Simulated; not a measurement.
Levels about the gap of amorphous Si₂₈C₁₆N₂₄H₈ (76 atoms in a cell of 950 Å³, 2.31 g/cm³; zone centre alone, so wide bands show as single levels with stretches between that a denser mesh fills), at the geometry that PBE relaxed, where it gives -3.3 GPa on a denser mesh. The participation number counts the atoms over which a state spreads; weights are charges in smoothed Voronoi cells. The levels come from a single point, so bond lengths are those of that geometry. Method of the levels: PBE, scalar-relativistic without spin-orbit coupling. Sampling: the zone centre alone; Fermi-Dirac width 0.01 eV; collinear spin, started from moments on atoms (at the end a net moment of 0.0 μB, with unpaired spins of both signs, a broken-symmetry state; no other order was tried). In the spin-polarised cell the level spacing at the Fermi energy can part levels of unlike spin. The spacing of 0.33 eV is well above the smearing width, but it is a value of this cell and of the zone centre alone.

Preparation: random packing, a CHGNet melt and quench, and a DFT relaxation. N atoms were pushed apart under 1.9 Å during the dynamics, to hinder bonds among them. The hot cell started wider than the set density and was brought back towards it in steps. It is the lowest in DFT energy of 2 quenches. It is a model cell: composition and starting density were chosen by hand, and all elements were melted together. No dispersion term was used. Its density started from a set value of 2.31 and ended at 2.31 g/cm³. The simulated quench (nominally 760 K/ps over its main leg) is rapid and tends to freeze in more defects than a deposited or slowly cooled glass has. A cell of this size samples the disorder only roughly. The volume was held where the preparation left it, at a PBE pressure of -3.3 GPa (tension). Stress components on the final sampling reach 4.1 GPa. On a 2×2×2 Γ-centred mesh force components of up to 0.25 eV/Å stay, since the relaxation ran on the zone centre alone.

```csv
"E - E(highest filled), eV",filling,spin,participation number,largest on,weight Si,weight C,weight N,weight H
-0.93,filled,dn,25.7,"N, 3 neighbours",0.33,0.31,0.34,0.02
-0.53,filled,up,12.6,"Si, 2 neighbours",0.56,0.11,0.30,0.02
-0.51,filled,dn,12.0,"Si, 2 neighbours",0.56,0.11,0.31,0.02
-0.31,filled,dn,9.0,"C, 3 neighbours",0.23,0.42,0.31,0.04
-0.30,filled,up,16.7,"C, 3 neighbours",0.41,0.36,0.20,0.04
-0.05,filled,dn,17.4,"C, 3 neighbours",0.34,0.43,0.19,0.04
0.00,filled,up,16.8,"Si, 3 neighbours",0.52,0.25,0.18,0.05
0.33,empty,dn,17.5,"Si, 3 neighbours",0.55,0.25,0.16,0.04
0.47,empty,up,11.6,"C, 3 neighbours",0.25,0.47,0.24,0.05
0.74,empty,up,29.9,"Si, 3 neighbours",0.45,0.28,0.21,0.06
0.79,empty,dn,27.6,"C, 3 neighbours",0.43,0.28,0.23,0.05
0.83,empty,up,27.7,"C, 3 neighbours",0.42,0.34,0.20,0.04
0.84,empty,dn,24.0,"Si, 3 neighbours",0.39,0.38,0.17,0.05
0.94,empty,up,12.0,"C, 3 neighbours",0.32,0.38,0.27,0.03
```

Most localised among these is the filled level at -0.31 eV, on a C atom, which has 3 neighbours (N 1.39 Å, Si 1.86 Å, Si 1.90 Å).
